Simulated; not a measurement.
This concerns the energy of the free Be(0001) sheet (cell A) over Be (hcp, P6₃/mmc). Reaction: Be (hcp) → cell A. Negative: the products are lower in energy. The value is per atom of the right-hand side.

Cell A: a sheet of composition Be laid out as a (0001) plane of Be (hcp, P6₃/mmc), 1 atom, hexagonal cell of 2.26 Å (4.4 Å²), symmetry P6/mmm, 0.0 Å thick under 16 Å of vacuum, in-plane vectors held at the crystal's; planes from bottom to top: Be; all atoms within 0.5 Å of the crystal's sites, so no reconstruction; a model cell; spin state with PBE: run without spin, k-point mesh 24×24×1.
```
Be
1.0
    2.26391     0.00000     0.00000
   -1.13195     1.96060     0.00000
    0.00000     0.00000    16.00000
Be
1
Cartesian
  0.00000   0.00000   8.00000
```

Reference: Be (hcp, P6₃/mmc), 2 atoms in the cell, a perfect crystal on lattice vectors that match the other cells', k-point mesh 24×24×13 on the run's own vectors.

Computed with an electronic-structure code (plane waves, PAW), its PAW set soft_1, cutoff 420 eV, 500 eV for r2SCAN. The structures are at rest with PBE, within the held lattices; other levels are single points on them. Neutral cells; Fermi-Dirac smearing of at most 0.10 eV in the solids, energies taken to zero width. The lattices are those relaxed with PBE or held as stated, so at other levels the solids can be strained, which adds to the spread. A dispersion term (D3(BJ), or D4 for r2SCAN) was computed beside these levels and is taken off wherever the name lacks it. Nuclei at rest; no vibrational terms. Cell A has symmetry P6/mmm and got no random move, so less symmetric positions, which may lie lower, weren't tried.

**Question.** Estimate the value that PBE returns for this input.

**Answer.** 868 meV/atom, for Be (hcp) → cell A.

**Question.** What do the other levels give, and how wide is the spread?

**Answer.** 
| Level | value (meV/atom) | less PBE |
|---|---|---|
| r2SCAN | 899 | 31 |

The levels span 31 meV/atom, from PBE (868) to r2SCAN (899).

The program is a quantum-chemistry and plane-wave code.
